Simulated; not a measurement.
```cif
data_Ru2
_chemical_formula_sum 'Ru2'
_space_group_name_H-M_alt 'P 1'
_space_group_IT_number 1
_cell_length_a 2.72214
_cell_length_b 2.72214
_cell_length_c 4.29132
_cell_angle_alpha 90.000
_cell_angle_beta 90.000
_cell_angle_gamma 120.000
loop_
_space_group_symop_operation_xyz
  'x, y, z'
loop_
_atom_site_label
_atom_site_type_symbol
_atom_site_fract_x
_atom_site_fract_y
_atom_site_fract_z
_atom_site_occupancy
Ru1 Ru 0.33333 0.66667 0.25000 1
Ru2 Ru 0.66667 0.33333 0.75000 1
```

Ru (P6_3/mmc), PBE, DFPT electron-phonon coupling, linearised Boltzmann equation (plane waves, PAW, scalar-relativistic): the phonon-limited resistivity at 300 K is 7.46 μΩ·cm (x, the basal plane), 7.46 μΩ·cm (y, the basal plane), 5.71 μΩ·cm (z, c). Third figures are kept for the arithmetic.

Question: How anisotropic is it, and between which bounds lies a dense polycrystal with random grains and no boundary scattering?

Answer: Largest over smallest: 1.31. Upper bound, grains in series: (7.46 + 7.46 + 5.71)/3 = 6.9 μΩ·cm. Lower bound, grains side by side: 3/Σ(1/ρ) = 6.8 μΩ·cm. The best single-crystal direction lies 16 % under the lower bound.

Question: The current-weighted mean free path is 8.59 nm along x and 8.12 nm along z. How does ρ₀ℓ differ between these directions?

Answer: x: 7.46 × 8.59 = 6.4×10⁻¹⁶ Ω·m²; z: 5.71 × 8.12 = 4.6×10⁻¹⁶ Ω·m², a ratio of 1.38. The size effect in a wire also hangs on the velocities towards its walls, so the isotropic formulas don't carry over to this crystal.

A metal at this level (no band gap). Only scattering by harmonic phonons is included (no impurities, grain boundaries, electron-electron scattering or thermal expansion). Spin-orbit coupling is left out. Halving the electron mesh (36x36x20) moves the resistivity by up to 5 % at 300 K, the mean free path by up to 5 %. Smearing 0.20 eV; phonons on a 6x6x3 q mesh, which this run doesn't test.
